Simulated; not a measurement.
# Response to strain in HfB2

Take HfB₂ (space group P6/mmm, No. 191; a = 3.146 Å, c = 3.486 Å; relaxed with 0.1 eV smearing) as the base. Axes: x lies along a and z along c of the hexagonal cell.

Strains are applied to the cell and any free atomic positions relax; under biaxial strain the out-of-plane vector relaxes too.

All numbers come from PBE/PAW, scalar-relativistic without spin-orbit coupling.

Candidates:
(a) biaxial strain +2.50 %, plane normal [001], relaxed out of plane
(b) biaxial strain +2.00 %, plane normal [001], relaxed out of plane
(c) biaxial strain +1.00 %, plane normal [001], relaxed out of plane
(d) biaxial strain −1.50 %, plane normal [001], relaxed out of plane

Task: Order them by out-of-plane strain, highest first.

Result: (d) biaxial strain −1.50 %, plane normal [001], relaxed out of plane (+0.83 %), (c) biaxial strain +1.00 %, plane normal [001], relaxed out of plane (-0.54 %), (b) biaxial strain +2.00 %, plane normal [001], relaxed out of plane (-1.08 %), (a) biaxial strain +2.50 %, plane normal [001], relaxed out of plane (-1.35 %)

Stability against distortions was not tested. The final runs are not spin-polarised.
